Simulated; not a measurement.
**K2Se: response to strain**

Base system: K₂Se in the anti-fluorite structure (space group Fm-3m, No. 225; a = 7.610 Å). Axes: x, y, z lie along the cube axes.

Strains are applied to the cell and any free atomic positions relax; under biaxial strain the out-of-plane vector relaxes too.

Calculations: PBEsol, without spin-orbit coupling.

Candidates:
(a) biaxial strain +2.08 %, plane normal [111], relaxed out of plane
(b) biaxial strain +1.25 %, plane normal [111], relaxed out of plane
(c) biaxial strain −1.67 %, plane normal [111], relaxed out of plane
(d) biaxial strain −0.42 %, plane normal [111], relaxed out of plane

Notes on the quantities. in-plane stress: mean in-plane stress (compression positive).

Question: Order them by in-plane stress, lowest first.

Answer: (a) biaxial strain +2.08 %, plane normal [111], relaxed out of plane (-0.6 GPa), (b) biaxial strain +1.25 %, plane normal [111], relaxed out of plane (-0.4 GPa), (d) biaxial strain −0.42 %, plane normal [111], relaxed out of plane (+0.1 GPa), (c) biaxial strain −1.67 %, plane normal [111], relaxed out of plane (+0.5 GPa)

No phonon test of stability was made.
